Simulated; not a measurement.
Band offset of AlAs/GaAs (110) on AlAs by the potential line-up, from a (110) superlattice of 10 layers of AlAs and 10 of GaAs (both in the zinc blende type), in-plane lattice that of AlAs; the cell holds Al10As20Ga10. Offsets are the edge of GaAs less that of AlAs.

Levels used, each named beside its values: PBE (plane waves to 420 eV, PAW); HSE06 (plane waves to 420 eV, PAW). Geometries and values that name no level are of the first. Scalar-relativistic, without spin–orbit coupling; PBE gaps are too small against experiment. Its k-point mesh 8×6×1, Fermi–Dirac width 0.01 eV. HSE06 ran on meshes of its own (5×4×5); its edges and gaps are taken over the mesh and over extra points off it, mostly where PBE has its edges.

```tsv
quantity (eV)	AlAs	GaAs
valence edge over the bulk's mean potential (HSE06)	0.611	1.235
conduction edge over the same (HSE06)	2.743	2.261
```

In the superlattice the mean electrostatic potential energy in GaAs lies -0.109 eV against that in AlAs (PBE).

Task: Work out the offsets and the type of alignment.

Result: Valence: 1.235 − (0.611) + (-0.109) = +0.515 eV. Conduction: 2.261 − (2.743) + (-0.109) = -0.591 eV. The junction is type I (straddling).
